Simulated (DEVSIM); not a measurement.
Device: Cr/Ta2O5/p-Si capacitor, at 400 K.

```
layer (left to right)  material  thickness (nm)  Na (cm⁻³)
---------------------  --------  --------------  ---------
1                         Ta2O5            8.50          -
2                            Si            1900     9.4e16
```

Metal gate on the left, work function 4.5 eV. Fixed charge at the semiconductor interface -1e11 cm⁻² (in units of +e); interface traps 8e11 cm⁻² eV⁻¹, uniform in energy, neutral level at 0.7 of the gap above the valence band.

This is a model device: material constants are rounded textbook-type values typed into the input, and sizes, dopings and lifetimes were drawn at random. Values at 300 K; Nc and Nv go as T^1.5, mobilities as T to minus their exponent, the gap by Varshni's rule with the affinity fixed.

| parameter | Ta2O5 | Si |
|---|---|---|
| gap (eV) | 4.4 | 1.124 |
| affinity (eV) | 3.3 | 4.05 |
| permittivity | 24 | 11.7 |
| Nc (cm⁻³) | - | 2.86e19 |
| Nv (cm⁻³) | - | 3.1e19 |
| Varshni α (eV/K) | - | 0.000473 |
| Varshni β (K) | - | 636 |

Model (solved in DEVSIM): 1D Poisson equation in equilibrium, Boltzmann statistics, complete ionisation; no quantum confinement or tunnelling. Metal contacts follow the ideal Schottky-Mott rule: no Fermi-level pinning, no interface dipoles.

Problem. Give the band bending (positive: bands bend down) and minority sheet density.

Solution. 
```json
[
 {"Vg (V)": "-0.9", "ψs (V)": "-0.199", "minority carriers (cm⁻²)": "< 1e8"},
 {"Vg (V)": "-0.6", "ψs (V)": "-0.095", "minority carriers (cm⁻²)": "< 1e8"},
 {"Vg (V)": "-0.3", "ψs (V)": "0.126", "minority carriers (cm⁻²)": "< 1e8"},
 {"Vg (V)": "0", "ψs (V)": "0.391", "minority carriers (cm⁻²)": "< 1e8"},
 {"Vg (V)": "0.3", "ψs (V)": "0.662", "minority carriers (cm⁻²)": "2.0e10"},
 {"Vg (V)": "0.6", "ψs (V)": "0.840", "minority carriers (cm⁻²)": "1.7e12"}
]
```
